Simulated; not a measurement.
Band offset of NaI/KCl (110) on KCl by the potential line-up, from a (110) superlattice of 9 layers of NaI and 7 of KCl (both in the rock salt type), in-plane lattice that of KCl; the cell holds Na9I9K7Cl7. Offsets are the edge of KCl less that of NaI.

Levels used, each named beside its values: PBE (plane waves to 420 eV, PAW); r2SCAN (plane waves to 500 eV, PAW); HSE06 (plane waves to 420 eV, PAW). Geometries and values that name no level are of the first. Scalar-relativistic, without spin–orbit coupling; PBE gaps are too small against experiment; with elements this heavy it can move edges by tenths of an eV. Its k-point mesh 5×4×1, Fermi–Dirac width 0.01 eV. HSE06 ran on meshes of its own (5×3×4, 5×3×5); its edges and gaps are taken over the mesh and over extra points off it, mostly where PBE has its edges.

```json
[
 {"quantity (eV)": "valence edge over the bulk's mean potential (HSE06)", "NaI": "-1.803", "KCl": "-2.693"},
 {"quantity (eV)": "conduction edge over the same (HSE06)", "NaI": "2.765", "KCl": "3.657"}
]
```

In the superlattice the mean electrostatic potential energy in KCl lies -1.100 eV against that in NaI (PBE).

Q: Work out the offsets and the type of alignment.

A: Valence: -2.693 − (-1.803) + (-1.100) = -1.990 eV. Conduction: 3.657 − (2.765) + (-1.100) = -0.208 eV. The junction is type II (staggered).
